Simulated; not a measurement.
**Equilibrium volume per atom of HfGe (model structure, from the WC type, P-6m2, No. 187) at several levels of theory**

No measured value is used here. Each level relaxed its own cell. The r²SCAN run ended in a different, flat cell shape (a = 4.06 Å, c = 3.00 Å), while the other levels ended in a tall one (PBEsol: a = 3.10 Å, c = 4.44 Å), so the r²SCAN volume is not that of the same structure and its difference from the others is not a plain effect of the functional.

```csv
level (code),value (Å³/atom)
PBE,?
PBEsol,18.46
PBE-D3(BJ),18.60
r²SCAN,21.46
```

Task: Some entries are withheld; supply them.

Result: 
- PBE, value (Å³/atom): 19.21

Density-functional levels without +SOC have no spin–orbit coupling. The program's density-functional and Hartree–Fock values are scalar-relativistic unless marked +SOC, with PAW data made under PBE.

A model structure was made by putting elements into a prototype or built by hand; it is no filed structure, need not be a known phase, and can be a saddle point held by its symmetry.
